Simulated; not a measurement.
TlBr: response to strain

Start from TlBr in the CsCl type structure (space group Pm-3m, No. 221; a = 3.840 Å). Axes: x, y, z lie along the cube axes.

Strains are applied to the cell and any free atomic positions relax; under biaxial strain the out-of-plane vector relaxes too.

The values are results of Kohn–Sham DFT with the LDA functional, run with PAW and 420 eV plane waves, no spin-orbit coupling, not measurements.

| biaxial strain, plane normal [001], relaxed out of plane (%) | band gap (eV) |
|---|---|
| -3 | 0.99 |
| -2.5 | ? |
| -2 | 1.12 |
| -1.5 | 1.18 |
| -1 | 1.24 |
| -0.5 | 1.31 |
| 0 | 1.37 |

Problem. Fit E_g = E₀ + Dε (ε in %) to the rows shown and predict the withheld row.

Solution. Least squares on the printed values gives E₀ = 1.37 eV, D = 127 meV per % of strain (largest residual 0.00 eV); this predicts 1.05 eV, and the run gives 1.05 eV, in agreement.

With Tl present, leaving out spin-orbit coupling can change the band edges. No phonon test of stability was made.
